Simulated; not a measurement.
**The (110) surface of zinc-blende InP in its 1x1 cell (cut with top plane In + P, bottom plane In + P), outermost plane spacing 2.11 Å in the ideal cut**

Method: PBE (plane waves to 420 eV, PAW).

Set-up: 12 atoms, In6P6, 10.5 Å thick at the start; mesh 6x5x1; 0.025 eV smearing; dipole correction on; all atoms relaxed; symmetry of the start imposed; no spin, no spin-orbit, no U.

| Property | Value |
|---|---|
| surface energy (mean of both faces) | 0.58 J/m^2 |
| surface energy before relaxation | 0.96 J/m² |
| ionisation potential (bulk valence edge below the top vacuum level) | 5.21 eV |
| electron affinity (the ionisation potential less the bulk band gap) | 4.77 eV |
| energy released by relaxation | 1.17 eV |
| cost | roughly 10 core-minutes |
